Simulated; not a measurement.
## How far PBE and r2SCAN part for InN, biaxial strain −3.74 %, plane normal [110], relaxed out of plane

The parent structure is InN in the zinc blende structure (space group F-43m, No. 216; a = 5.049 Å). Axes: x, y, z lie along the cube axes.

(Cell as relaxed with PBE.)

Levels (PAW): PBE (420 eV, spin-orbit coupling left out); r2SCAN (500 eV, no spin-orbit coupling).

Each level relaxes its own structure.

| base | PBE | r2SCAN |
|---|---|---|
| volume per atom | 16.09 Å³ | 15.62 Å³ |
| lattice parameter a | 5.049 Å | 4.999 Å |
| band gap | zero | zero |

Perturbation: biaxial strain −3.74 %, plane normal [110], relaxed out of plane (Cartesian); in-plane vectors clamped, the third vector and the atoms free.

| quantity | PBE | r2SCAN |
|---|---|---|
| shortest interatomic distance | 2.147 Å | 2.130 Å |
| energy relative to the base (free energy F) | +32 meV/atom | +34 meV/atom |
| pressure (mean of the normal stresses, compression positive) | 5.7 GPa | 6.2 GPa |
| band gap | zero | zero |

PBE's shortest interatomic distance lies 0.0178 Å above r2SCAN's (0.8 %); PBE's energy relative to the base lies 1.8 meV/atom below r2SCAN's; PBE's pressure lies 0.44 GPa below r2SCAN's; the two agree on the band gap. Neither level is exact; r2SCAN is the comparison here, not a measurement.

Whether these cells are dynamically stable was not tested. The final runs are not spin-polarised. This is not the structure that InN has at room temperature and ambient pressure. The zero gap is an error that both levels share: real InN is a narrow-gap semiconductor, and semilocal functionals such as these underestimate gaps.
